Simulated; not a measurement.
**Energy of Y2Ge (space group No. 194) less that of Y2Ge (space group No. 189), by level of theory**

Both crystals are hypothetical: Y2Ge set in the Ni2In structure type (No. 194) and in the Fe2P type (No. 189). No measured value is used here.

| level (code) | value (meV/atom) |
|---|---|
| PBE | 118 |
| PBEsol | 102 |
| PBE-D3(BJ) | 99 |

Each level is taken at its own relaxed cell. The program's density-functional and Hartree–Fock values are scalar-relativistic unless marked +SOC, with PAW data made under PBE.

The program is a quantum-chemistry and plane-wave code.
